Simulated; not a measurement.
# Energy of hypothetical C54 (TiSi2-type) MoSi2 (space group No. 70) less that of C11b MoSi2, by level of theory

No measured value is used here.

| level (code) | value (meV/atom) |
|---|---|
| PBE | 79 |
| PBEsol | 79 |
| PBE-D3(BJ) | ? |

Task: Some entries are withheld; supply them.

Result: 
- PBE-D3(BJ), value (meV/atom): 77

Each level is taken at its own relaxed cell. The program's density-functional and Hartree–Fock values are scalar-relativistic unless marked +SOC, with PAW data made under PBE.
